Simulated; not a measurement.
SrSnO3 (Pm-3m, No. 221, 5 atoms in the cell; start mp-546973; a measured phase of this formula has another space group), treated with LDA (PAW).

Run with plane-wave cutoff 520 eV, 8×8×8 k mesh, Fermi–Dirac smearing 0.01 eV, scalar-relativistic PAW data made under PBE.

Cell (relaxed at this level):

```
SnSrO3
1.0
    4.01726     0.00000     0.00000
    0.00000     4.01726     0.00000
    0.00000     0.00000     4.01726
Sr Sn O
1 1 3
Direct
  0.50000   0.50000   0.50000
  0.00000   0.00000   0.00000
  0.50000   0.00000   0.00000
  0.00000   0.50000   0.00000
  0.00000   0.00000   0.50000
```

**Question.** Give the computed band gap and smallest direct gap on the k points sampled.

**Answer.** 
- band gap = 1.72 eV
- smallest direct gap on the k points sampled = 2.58 eV

Spin–orbit coupling is not included.

Computed values are for the static lattice.

A start named mp-… is a Materials Project structure, which need not be a measured phase.
